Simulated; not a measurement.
Nb: energy against volume

Nb (bcc, Im-3m, 17.530 Å³/atom at rest, cube axes along x, y and z) under an equal strain ε along all three axes. PBEsol in a plane-wave DFT program (PAW, default set), 420 eV, 28×28×28 Γ-centred mesh, Fermi-Dirac smearing 0.10 eV; ions are relaxed within the symmetry of each cell.

Here V stands for volume and E for E less E0.

| volume (Å³/atom) | E less E0 (meV/atom) | pressure (GPa) |
|---|---|---|
| 16.499 | 35.78 | 12.23 |
| 16.753 | 19.53 | 8.90 |
| 17.009 | 8.27 | 5.76 |
| 17.268 | 1.83 | 2.79 |
| 17.530 | 0.00 | 0.00 |
| 17.794 | 2.61 | -2.63 |
| 18.061 | 9.48 | -5.11 |
| 18.330 | 20.45 | -7.44 |
| 18.603 | 35.36 | -9.63 |
| 19.155 | ? | ? |

Taking the third-order Birch-Murnaghan form, a cubic in V^(-2/3) for E over the 9 complete rows: With u = V^(-2/3) - 0.148, the rows have u = 0.006298, 0.004735, 0.003198, 0.001683, 0.000188, -0.001282, -0.002731, -0.004156, -0.005567. Least squares gives E = 0.091 - 668.1·u + 1012524·u² - 1036727·u³. Residuals (row less fit): -0.006, 0.011, -0.006, 0.000, -0.001, -0.004, -0.008, 0.019, -0.009; standard error 0.012 (degrees of freedom: 5). Its minimum lies at u = 0.000330, so V0 = (0.148330)^(-3/2) = 17.50. There d²E/du² = 2023000 and d³E/du³ = -6220000, so B0 = (4/9) × 17.50^(-7/3) × 2023000 × 0.160218 = 181 GPa (the last factor turns the table's units into GPa).

**Question.** What does the fit predict for E at V = 19.155, and how far is the calculated value from it?

**Answer.** u = -0.008316, so E = 0.091 - 668.1 × (-0.008316) + 1012524 × (-0.008316)² - 1036727 × (-0.008316)³ = 76.265 meV/atom. The calculation gives 76.37 meV/atom, 0.105 meV/atom above the prediction (0.1 % of the range of E in the table). The row lies outside the fitted rows, so this is an extrapolation. From the scatter of the fitted rows alone, a prediction at this place has a standard error of 0.049 meV/atom, so the miss is 2.1 times that. The fit uses the volumes as rounded in the table, and that rounding accounts for much of both the scatter and the miss, so the miss is no measure of a failure of the Birch-Murnaghan form.

In a metal these values are sensitive to mesh and smearing; energies are taken to zero smearing, stresses follow the free energy. Other structures, which can take over under pressure, weren't tried. Rows are the converged runs of the series near zero and its far end; series whose fitted rows scatter by over a few per cent of the range, as at a crossing or softening among them, aren't shown in this form.
